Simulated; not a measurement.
A calculation on Ta2Si (I4/mcm, No. 140, 6 atoms in the cell; start mp-2783) returned lattice constant a 6.090 Å, lattice parameter c 5.015 Å, cohesive energy 8.73 eV/atom.

Q: Which level of theory produced these numbers?
A) r²SCAN+rVV10
B) LDA
C) PBEsol
D) PBE

A: B, LDA

The others give: PBE 6.191 Å, 5.088 Å, 7.50 eV/atom; r²SCAN+rVV10 6.155 Å, 5.041 Å, 7.78 eV/atom; PBEsol 6.135 Å, 5.044 Å, 8.22 eV/atom.

Unless a cell is named, each level is at its own relaxed cell (LDA 15.50, PBE 16.25, PBEsol 15.82, r²SCAN+rVV10 15.92 Å³/atom).

Cohesive energies are counted from free atoms. The Ta atom behind the r²SCAN+rVV10 value has a moment of 5 μB, not the 3 μB of the real atom's ground state, which the PBE value uses; so these two cohesive energies don't share one atomic state.

Caveats: the relaxation could not lower the start's symmetry, so the cell can be a saddle point above a distorted one (PBE, r²SCAN+rVV10, PBEsol, LDA). The program's density-functional and Hartree–Fock values are scalar-relativistic unless marked +SOC, with PAW data made under PBE.

A start named mp-… is a Materials Project structure, which need not be a measured phase.
